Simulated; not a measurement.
This concerns the surface energy of the Nb2CS2 slab, the mean of its two faces. The slab's S atoms occupy other hollow sites than in the crystal, so the value includes that change of site and is not a pure cleavage energy. Reaction: Nb2CS2 (P-3m1) → cell A.

Cell A: a slab of composition Nb2CS2 built on Nb2CS2 (P-3m1) (0001), with the 3 atoms of the Nb2C core on that crystal's sites and both S atoms in the hollows over C (in the crystal each S lies over the Nb of the far plane), 5 atoms, hexagonal cell of 3.25 Å (9.1 Å²), symmetry P-3m1 within 0.02 Å, 5.7 Å thick under 16 Å of vacuum, in-plane vectors held at the crystal's; planes from bottom to top: S | Nb | C | Nb | S; the host is a structure built by hand that this text hasn't matched to a measured one; spin state with PBE: run without spin, k-point mesh 10×10×1.
```xyz
5
Lattice="3.2481 0.0000 0.0000 -1.6240 2.8129 0.0000 0.0000 0.0000 21.5750" Properties=species:S:1:pos:R:3 pbc="T T T"
S      1.6240     0.9376     7.9131
Nb     0.0000     1.8753     9.5618
C      1.6240     0.9376    10.7875
Nb     0.0000     0.0000    12.0131
S      1.6240     0.9376    13.6619
```

Reference: Nb2CS2 (P-3m1), 5 atoms in the cell, the relaxed perfect crystal repeated, atoms not moved again; this is a structure built by hand that this text hasn't matched to a measured one; metallic (partly filled levels) with PBE; spin state with PBE: run without spin, k-point mesh 10×10×4 on the run's own vectors.

Plane-wave PAW calculations with the program, its default PAW set, cutoff 420 eV. The structures are at rest with PBE+D3(BJ), within the held lattices; other levels are single points on them. Neutral cells; Fermi-Dirac smearing of at most 0.05 eV in the solids, energies taken to zero width. The lattices are those relaxed with PBE+D3(BJ), so at other levels the solids can be strained, which adds to the spread. A dispersion term (D3(BJ), or D4 for r2SCAN) was computed beside these levels and is taken off wherever the name lacks it. The PAW files were made for PBE and serve at the other functionals too. Space groups of crystals are read within 0.01 Å. No zero-point or thermal terms. No structure search was made; lower ones may exist. The d electrons get no Hubbard U. Values are for these cell sizes. Cell A has symmetry P-3m1 within 0.02 Å and got no random move, so less symmetric positions, which may lie lower, weren't tried.

Levels: PBE, PBE+D3(BJ), LDA, PBEsol, RPBE.

Q: At which levels does the right-hand side lie lower?

A: too close to call: PBE (0.04); uphill: PBE+D3(BJ) (0.42), LDA (0.27), PBEsol (0.15); downhill: RPBE (-0.09) (values in J/m²; within 0.05 J/m² of zero counts as too close to call). The levels shown span 0.51 J/m², from RPBE (-0.09) to PBE+D3(BJ) (0.42). They disagree on the sign.
